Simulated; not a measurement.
## ZnS, response to strain

Consider ZnS in the wurtzite structure (space group P6_3mc, No. 186; a = 3.7822 Å, c = 6.2077 Å).

Strains are applied to the cell and any free atomic positions relax.

All numbers come from PBEsol, no SOC.

Notes on the quantities. energy relative to the base: free energy F; pressure: mean of the normal stresses, compression positive.

| change | electron mass | band gap | energy relative to the base | pressure | shortest interatomic distance |
|---|---|---|---|---|---|
| base | 0.16 mₑ along c, 0.18 mₑ across (at Γ) | 2.15 eV | 0 meV/atom | 0.00 GPa | 2.319 Å |
| isotropic strain −3.00 % | 0.17 mₑ along c, 0.20 mₑ across (at Γ) | 2.57 eV | +42 meV/atom | 8.79 GPa | 2.250 Å |
| isotropic strain −2.40 % | 0.17 mₑ along c, 0.20 mₑ across (at Γ) | 2.48 eV | +27 meV/atom | 6.73 GPa | 2.264 Å |
| isotropic strain −1.80 % | 0.16 mₑ along c, 0.19 mₑ across (at Γ) | 2.40 eV | … | 4.83 GPa | 2.278 Å |
| isotropic strain −1.20 % | 0.16 mₑ along c, 0.19 mₑ across (at Γ) | … | … | 3.08 GPa | 2.292 Å |
| isotropic strain −0.60 % | 0.16 mₑ along c, 0.18 mₑ across (at Γ) | 2.24 eV | +1.6 meV/atom | 1.48 GPa | 2.305 Å |

**Question.** Complete the table.

**Answer.** 
- isotropic strain −1.80 %, energy relative to the base: +15 meV/atom
- isotropic strain −1.20 %, band gap: 2.32 eV
- isotropic strain −1.20 %, energy relative to the base: +6.4 meV/atom

Masses are band curvatures over ±0.01 Å⁻¹ around the edge. No phonon test of stability was made.
